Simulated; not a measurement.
## Energy of HfSi (space group No. 221) less that of HfSi (space group No. 62), by level of theory

The No. 221 cell is a hypothetical CsCl-type structure. No measured value is used here.

```tsv
level (code)	value (meV/atom)
PBE	570
PBEsol	579
PBE-D3(BJ)	588
r²SCAN	663
```

Density-functional levels without +SOC have no spin–orbit coupling. Each level is taken at its own relaxed cell. The program's density-functional and Hartree–Fock values are scalar-relativistic unless marked +SOC, with PAW data made under PBE.

The program is a code for electronic structure.
